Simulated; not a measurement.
Point defects in InAgTe2

The reference is a 16-atom supercell of InAgTe2 in the chalcopyrite structure (space group I-42d, No. 122) at its relaxed geometry.

```yaml
crystal:
  lattice:
    - [-6.43108, 6.43108, 0.00000]
    - [3.21554, 3.21554, 6.38368]
    - [3.21554, 3.21554, -6.38368]
  atoms:
    - { symbol: Ag, position: [0.25000, 0.50000, 0.00000] }
    - { symbol: Ag, position: [0.75000, 0.00000, 0.50000] }
    - { symbol: Ag, position: [0.00000, 0.00000, 0.00000] }
    - { symbol: Ag, position: [0.50000, 0.50000, 0.50000] }
    - { symbol: In, position: [0.75000, 0.50000, 0.00000] }
    - { symbol: In, position: [0.25000, 0.00000, 0.50000] }
    - { symbol: In, position: [0.00000, 0.50000, 0.50000] }
    - { symbol: In, position: [0.50000, 0.00000, 0.00000] }
    - { symbol: Te, position: [0.99563, 0.12063, 0.37063] }
    - { symbol: Te, position: [0.49563, 0.62063, 0.87063] }
    - { symbol: Te, position: [0.00437, 0.62937, 0.87937] }
    - { symbol: Te, position: [0.50437, 0.12937, 0.37937] }
    - { symbol: Te, position: [0.74563, 0.62937, 0.37937] }
    - { symbol: Te, position: [0.24563, 0.12937, 0.87937] }
    - { symbol: Te, position: [0.25437, 0.62063, 0.37063] }
    - { symbol: Te, position: [0.75437, 0.12063, 0.87063] }
```

One neutral defect a cell, atoms relaxed at fixed cell.

Calculations: PBEsol (plane waves to 420 eV, PAW, spin-orbit coupling left out).

```tsv
change	largest displacement of a host atom from its site in the perfect cell	pressure	shift of the substituted atom off its lattice site
perfect supercell	–	0.0 GPa	–
In on a Ag site (antisite)	…	0.4 GPa	2.08 Å
In vacancy, symmetric start	0.20 Å	-2.3 GPa	–
Ag on a Te site (antisite), unshaken start	0.42 Å	-0.9 GPa	0.46 Å
Te on a In site (antisite)	0.62 Å	0.0 GPa	…
```

Question: Some entries are withheld; estimate them.

Answer: 
- In on a Ag site (antisite), largest displacement of a host atom from its site in the perfect cell: 0.64 Å
- Te on a In site (antisite), shift of the substituted atom off its lattice site: 1.10 Å

The cell is small, so the values are those of an ordered compound at a high defect concentration; dilute-limit values will differ. The mesh was chosen for an insulator and is coarse for the gapless case. The In vacancy kept the twofold axis of its symmetric start and may sit on a saddle. Ag on a Te site started unshaken, in a cell that had no symmetry left to keep; the other two defects started slightly shaken. The final runs are not spin-polarised.

The program is a first-principles code.
